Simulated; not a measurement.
```yaml
crystal:
  lattice:
    - [3.80448, 3.80606, 3.80448]
    - [3.80448, -3.80606, 3.80448]
    - [3.80466, -3.80606, -3.80466]
  atoms:
    - { symbol: Rh, position: [0.99960, 0.74960, 0.75000] }
    - { symbol: Rh, position: [0.25040, 0.00040, 0.75000] }
    - { symbol: Rh, position: [0.00032, 0.49968, 0.50063] }
    - { symbol: Rh, position: [0.49960, 0.24960, 0.75000] }
    - { symbol: Rh, position: [0.25041, 0.75040, 0.50001] }
    - { symbol: Rh, position: [0.75040, 0.50040, 0.75000] }
    - { symbol: Rh, position: [0.00080, 0.24980, 0.25000] }
    - { symbol: Ir, position: [0.49971, 0.00029, 0.49942] }
    - { symbol: Rh, position: [0.25020, 0.49920, 0.25000] }
    - { symbol: Rh, position: [0.74960, 0.24959, 0.50001] }
    - { symbol: Rh, position: [0.49980, 0.75080, 0.25000] }
    - { symbol: Rh, position: [0.00040, 0.00041, 0.99999] }
    - { symbol: Ir, position: [0.25029, 0.24971, 0.00058] }
    - { symbol: Rh, position: [0.74920, 0.00020, 0.25000] }
    - { symbol: Rh, position: [0.49959, 0.49960, 0.99999] }
    - { symbol: Rh, position: [0.74968, 0.75032, 0.99937] }
```

The numbers are results of r2SCAN (plane waves to 500 eV, PAW), not measurements. Spin–orbit coupling is left out. Its k-point mesh 6×6×6, Fermi–Dirac width 0.05 eV.

Problem. Give the composition and order of this alloy cell, and its volume and bond lengths.

Solution. A 16-atom cell of (Rh,Ir) started in the face-centred cubic structure, site fractions Rh 0.875, Ir 0.125, short-range order -0.05 among the nearest mixed sites of the first mixed sublattice (0 is random, a negative value favours unlike neighbours), space group Fmmm at the end, a special quasirandom arrangement, which mimics a random alloy in a small repeated cell.
- volume per atom: 13.77 Å³
- Rh–Rh bonds (within 1.22 times the sum of covalent radii): 2.692 Å on average, from 2.682 to 2.699 (73)
- Ir–Rh bonds (within 1.22 times the sum of covalent radii): 2.687 Å on average, from 2.685 to 2.690 (22)
- Ir–Ir bonds (within 1.22 times the sum of covalent radii): 2.684 Å on average, from 2.684 to 2.684 (1)
